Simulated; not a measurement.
Pb, point defects

The reference is a 12-atom supercell of Pb in the fcc (Cu type) structure (space group Fm-3m, No. 225; a = 4.9311 Å) at its relaxed geometry.

One neutral defect a cell, atoms relaxed at fixed cell. The C atom started on a Pb site but left it, and ended about halfway towards a neighbouring Pb site.

All numbers come from PBEsol (PAW; 420 eV plane waves; no spin-orbit coupling).

```tsv
variant	largest displacement of a host atom from its site in the perfect cell	pressure
perfect supercell	–	0.1 GPa
H interstitial (started 2.47 Å from the nearest host atom), symmetric start	0.03 Å	0.5 GPa
Tl on a Pb site	0.01 Å	0.0 GPa
Si on a Pb site, symmetric start	0.17 Å	-1.5 GPa
C on a Pb site	[?]	[?]
Li interstitial (started 2.47 Å from the nearest host atom), symmetric start	0.20 Å	2.5 GPa
```

Question: Some entries are withheld; estimate them.

Answer: 
- C on a Pb site, largest displacement of a host atom from its site in the perfect cell: 0.77 Å
- C on a Pb site, pressure: -0.6 GPa

In so small a cell the defect repeats every few ångströms: this is an ordered compound, not a dilute defect. Defects with a symmetric start kept the site's symmetry and may sit on a saddle; the others started slightly shaken. All final runs are without spin polarisation.
